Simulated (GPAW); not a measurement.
A user runs GPAW on Cs2S3 (Cmc2_1, 10 atoms in the cell) and asks whether the run is sound. The aim is a self-consistent single point with DFT PBEsol, plane waves, GPAW PAW datasets PBEsol (made by gpaw-setup).

The input file:

```python
from ase import Atoms
from ase.units import GPa
from gpaw import GPAW

atoms = Atoms(['S', 'S', 'Cs', 'Cs', 'S', 'S', 'S', 'S', 'Cs', 'Cs'],
              cell=[[3.885306, -5.511068, 0.000000],
                    [3.885306, 5.511068, 0.000000],
                    [0.000000, 0.000000, 8.172644]],
              scaled_positions=[[0.210800, 0.789200, 0.000000],
                                [0.789200, 0.210800, 0.500000],
                                [0.896500, 0.103500, 0.965400],
                                [0.103500, 0.896500, 0.465400],
                                [0.384900, 0.054500, 0.855100],
                                [0.615100, 0.945500, 0.355100],
                                [0.945500, 0.615100, 0.855100],
                                [0.054500, 0.384900, 0.355100],
                                [0.432700, 0.567300, 0.683900],
                                [0.567300, 0.432700, 0.183900]],
              pbc=True)

calc = GPAW(mode={'name': 'pw', 'ecut': 550},
            xc='PBEsol',
            kpts={'size': (4, 4, 4), 'gamma': True},
            occupations={'name': 'marzari-vanderbilt', 'width': 0.136},
            nbands=36,
            convergence={'forces': 0.001},
            symmetry={'symmorphic': False, 'tolerance': 0.0005},
            maxiter=120,
            txt='-')

atoms.calc = calc

energy = atoms.get_potential_energy()
print('Energy (eV):', round(energy, 6))
forces = atoms.get_forces()
print('Forces (eV/Ang):')
print(forces.round(5))
stress = atoms.get_stress()
print('Stress (GPa, Voigt):', (stress / GPa).round(4))
```

Output, abridged:

```
Input parameters:
  convergence: {forces: 0.001}
  kpts: {gamma: True,
         size: (4, 4, 4)}
  maxiter: 120
  mode: {ecut: 550,
         name: pw}
  nbands: 36
  occupations: {name: marzari-vanderbilt,
                width: 0.136}
  symmetry: {symmorphic: False,
             tolerance: 0.0005}
   [... lines left out ...]

Positions:
   0 S      3.885306    3.187602    0.000000    ( 0.0000,  0.0000,  0.0000)
   1 S      3.885306   -3.187602    4.086322    ( 0.0000,  0.0000,  0.0000)
   2 Cs     3.885306   -4.370277    7.889871    ( 0.0000,  0.0000,  0.0000)
   3 Cs     3.885306    4.370277    3.803549    ( 0.0000,  0.0000,  0.0000)
   4 S      1.707203   -1.820857    6.988428    ( 0.0000,  0.0000,  0.0000)
   5 S      6.063409    1.820857    2.902106    ( 0.0000,  0.0000,  0.0000)
   6 S      6.063409   -1.820857    6.988428    ( 0.0000,  0.0000,  0.0000)
   7 S      1.707203    1.820857    2.902106    ( 0.0000,  0.0000,  0.0000)
   8 Cs     3.885306    0.741790    5.589271    ( 0.0000,  0.0000,  0.0000)
   9 Cs     3.885306   -0.741790    1.502949    ( 0.0000,  0.0000,  0.0000)

Unit cell:
           periodic     x           y           z      points  spacing
  1. axis:    yes    3.885306   -5.511068    0.000000    40     0.1588
  2. axis:    yes    3.885306    5.511068    0.000000    40     0.1588
  3. axis:    yes    0.000000    0.000000    8.172644    48     0.1703

  Lengths:   6.742957   6.742957   8.172644
  Angles:   90.000000  90.000000 109.632284

Effective grid spacing dv^(1/3) = 0.1658
     iter     time        total  log10-change:
                         energy   eigst   dens  force
iter:   1 --:--:--   -40.046322
iter:   2 --:--:--   -39.806691   -1.52  -1.07
iter:   3 --:--:--   -38.510884   -1.46  -1.11
iter:   4 --:--:--   -38.394186   -1.80  -1.34
iter:   5 --:--:--   -38.499114   -1.55  -1.51
iter:   6 --:--:--   -38.276239   -2.20  -1.64
iter:   7 --:--:--   -38.302522   -3.59  -1.96
iter:   8 --:--:--   -38.266410   -2.44  -1.92
iter:   9 --:--:--   -38.255422   -3.36  -2.20
iter:  10 --:--:--   -38.255288c  -4.22  -2.61
   [... lines left out ...]
iter:  13 --:--:--   -38.254863c  -5.11  -3.05
iter:  14 --:--:--   -38.255901c  -4.11  -3.09
   [... 3 lines left out ...]
iter:  18 --:--:--   -38.254901c  -4.89  -3.25
iter:  19 --:--:--   -38.254912c  -5.55  -3.67
iter:  20 --:--:--   -38.254929c  -5.30  -3.64
iter:  21 --:--:--   -38.254896c  -5.44  -3.69
iter:  22 --:--:--   -38.254892c  -7.23  -4.17c
iter:  23 --:--:--   -38.254891c  -7.49c -4.36c
iter:  24 --:--:--   -38.254891c  -7.77c -4.57c -2.69
iter:  25 --:--:--   -38.254891c  -8.02c -4.68c -2.76
iter:  26 --:--:--   -38.254891c  -8.66c -4.67c -3.01c
Converged after 26 iterations.

Dipole moment: (0.000000, -0.000000, 19.893371) |e|*Ang

Energy contributions relative to reference atoms: (reference = -911901.473788)

Kinetic:        +22.332122
Potential:      -20.880565
External:        +0.000000
XC:             -40.103365
Entropy (-ST):   +0.000000
Local:           +0.396917
SIC:             +0.000000
--------------------------
Free energy:    -38.254891
Extrapolated:   -38.254891

Showing only first 2 kpts
 Kpt  Band  Eigenvalues  Occupancy
  0    34      3.71564    2.00000
  0    35      3.78462    2.00000

  1    34      3.75018    2.00000
  1    35      3.80935    2.00000

Fermi level: inf

Could not find a gap
Energy (eV): -38.254891

Forces in eV/Ang:
  0 S     0.00000    0.37756   -0.75435
   [... lines left out ...]
  5 S     0.43724    0.15751    0.30353
  6 S     0.43724   -0.15751    0.30353
  7 S    -0.43724    0.15751    0.30353
  8 Cs    0.00000    0.11409    0.08765
  9 Cs    0.00000   -0.11409    0.08765

Stress tensor:
     0.012339     0.000000     0.000000
     0.000000     0.007672     0.000000
     0.000000     0.000000     0.009252
Stress (GPa, Voigt): [1.977  1.2292 1.4824 0.     0.     0.    ]
```

**Question.** Is this run sound? If not, what is wrong?

**Answer.** The energy, forces and stress are usable, but the run has no empty bands. Its 36 bands just hold the 72 valence electrons, so all are full, which is the right filling for a crystal with a gap. Without empty bands, though, the run can't place the Fermi level (printed as inf), find the gap or show whether the crystal is a metal, where such a filling would be wrong. The run converged in 26 iterations without an error; against the input with empty bands below, the free energy is 2.9 meV/atom lower, the pressure hardly changes (-1.58 to -1.56 GPa) and the largest force moves little (0.847 to 0.844 eV/Å). These differences come from the smearing in the run with empty bands, which puts the Fermi level near the valence band top and shifts occupations there away from 2.

An input that also gives the Fermi level and the gap differs in this line (for the energy of a gapped crystal, fixed occupations or a narrower smearing would be better still):
```diff
-            nbands=36,
+            nbands=-14,
```

With that input, the run converged in 30 iterations: free energy E − TS (from the program's reference atoms) -38.2254 eV; Fermi level (on the code's own zero) 3.94 eV; pressure -1.58 GPa; largest force (vector length) 0.847 eV/Å (DFT PBEsol, plane waves, GPAW PAW datasets PBEsol (made by gpaw-setup)).

On both inputs: the starting cell comes from a database of published, mostly measured structures (it also holds non-ambient and calculated ones), without a prior relaxation at this level. Its lattice was rescaled by a random factor within 2.5 % of one. The run with empty bands gives a gap of 1.18 eV on this k-mesh, so the crystal is an insulator at this level.
